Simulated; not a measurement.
A structure of ScSi (0 1 0) on silicon (1 1 0) (film strained to the substrate, started from cuts of the bulks and a machine-learned relaxation) off equilibrium:

```xyz
56
Lattice="3.8679 0.0000 -0.0390 3.8679 10.9400 -0.0880 2.6352 3.5281 25.5662" Properties=species:S:1:pos:R:3 pbc="T T T"
Si     2.7751     2.6339     2.7821
Si     6.6049     8.0973     2.6836
Si     4.6725     3.9915     2.7583
Si     4.7093     9.4746     2.7058
Si     5.0709    10.8267     0.7784
Si     4.1895     5.1564     0.7533
Si     3.1348     1.4292     0.7830
Si     2.2914     6.7196     0.8195
Si     2.8104     2.6494     6.6263
Si     6.6732     8.1246     6.5494
Si     4.7413     4.0154     6.5960
Si     4.7418     9.4888     6.5713
Si     4.7284    10.8433     4.6369
Si     4.7044     5.3852     4.6648
Si     2.7943     1.2644     4.7069
Si     2.7706     6.7483     4.6672
Si     2.8590     2.6719    10.4970
Si     6.7313     8.1555    10.3930
Si     4.7936     4.0358    10.4537
Si     4.7995     9.5240    10.4325
Si     4.7695    10.8728     8.4937
Si     4.7661     5.3958     8.5124
Si     2.8353     1.2947     8.5646
Si     6.7007     6.7633     8.4797
Si     2.7439     2.7364    14.4419
Si     7.0261     8.1467    14.2210
Si     4.7598     4.2156    14.3886
Si     5.0520     9.5162    14.2906
Si     4.8440    10.9063    12.3818
Si     4.8223     5.4323    12.3636
Si     6.7488    12.2834    12.3812
Si     6.7587     6.7841    12.3183
Sc     6.2568     6.7999    21.9225
Sc     6.2680    10.4372    21.8827
Sc     2.3782     3.1687    21.9593
Sc     4.2780     5.0390    24.0275
Sc     8.2797     8.5831    23.9750
Sc     8.2190    12.2852    24.0740
Si     6.2843     6.8123    24.7398
Si     6.3333    10.4434    24.5457
Si    10.1127    14.1276    24.4982
Si     4.3105     4.9989    21.2307
Si     4.3215     8.5946    21.2091
Si     8.1841    12.2727    21.2246
Sc     4.2032     6.7256    16.7034
Sc     8.1088    10.4667    16.7742
Sc     4.2643     3.0860    16.9245
Sc     6.2094     4.9589    18.9068
Sc     6.2032     8.5993    18.9427
Sc     6.2162    12.2650    18.9395
Si     4.2798     6.7729    19.5899
Si     8.1530    10.4425    19.6157
Si     4.2879     3.1513    19.7029
Si     6.1582     4.8834    16.1855
Si     6.1288     8.6119    16.3107
Si     6.1887    12.2590    16.2013
```

Calculation: PBE (plane waves to 420 eV, PAW). No spin–orbit coupling; the runs are not spin-polarised. Its k-point mesh 7×3×1, Fermi–Dirac width 0.05 eV.

### Question
What forces act on the atoms (eV/Å, in the order given), and what is the pressure?

### Answer
```
atom      Fx      Fy      Fz
----  ------  ------  ------
Si1   -0.051   0.060   0.197
Si2   -0.028  -0.059  -0.087
Si3    0.029  -0.043   0.133
Si4    0.015   0.020  -0.076
Si5   -0.074   0.213   0.074
Si6   -0.044   0.021   0.082
Si7    0.219   0.050   0.081
Si8   -0.081  -0.255   0.186
Si9   -0.048   0.030  -0.010
Si10   0.045   0.054  -0.002
Si11   0.047  -0.028  -0.033
Si12  -0.037  -0.056   0.021
Si13  -0.059   0.031   0.032
Si14   0.054   0.029  -0.068
Si15  -0.061  -0.025  -0.077
Si16   0.054  -0.021   0.037
Si17   0.072  -0.015   0.039
Si18  -0.020   0.044   0.073
Si19  -0.008  -0.093   0.039
Si20  -0.005   0.005   0.154
Si21  -0.013   0.030  -0.020
Si22   0.027   0.064   0.092
Si23   0.010   0.012   0.067
Si24  -0.008  -0.035   0.010
Si25   0.259  -0.110  -0.210
Si26   0.131  -0.197  -0.466
Si27  -0.172  -0.052  -0.193
Si28   0.052   0.147  -0.069
Si29   0.033   0.218  -0.006
Si30  -0.207   0.065  -0.025
Si31   0.256  -0.064   0.010
Si32   0.007  -0.171   0.112
Sc33   0.000   0.027  -0.424
Sc34  -0.163  -0.144  -0.371
Sc35   0.103   0.133  -0.328
Sc36   0.094  -0.189   0.051
Sc37  -0.083   0.170   0.049
Sc38  -0.007   0.002   0.243
Si39   0.005   0.034   0.159
Si40   0.047   0.646  -0.615
Si41  -0.010  -0.673  -0.549
Si42   0.013   0.014  -0.016
Si43  -0.068  -0.042  -0.046
Si44  -0.020  -0.044  -0.091
Sc45  -0.144  -0.147  -0.165
Sc46   0.122   0.152   0.037
Sc47  -0.028  -0.097  -0.331
Sc48  -0.149   0.048   0.301
Sc49   0.066   0.105   0.405
Sc50   0.033  -0.123   0.320
Si51  -0.009   0.114   0.140
Si52   0.071   0.038  -0.024
Si53  -0.010  -0.123   0.053
Si54  -0.049   0.543   0.503
Si55  -0.164  -0.145   0.437
Si56  -0.041  -0.171   0.166
```

Pressure: 1.04 GPa.
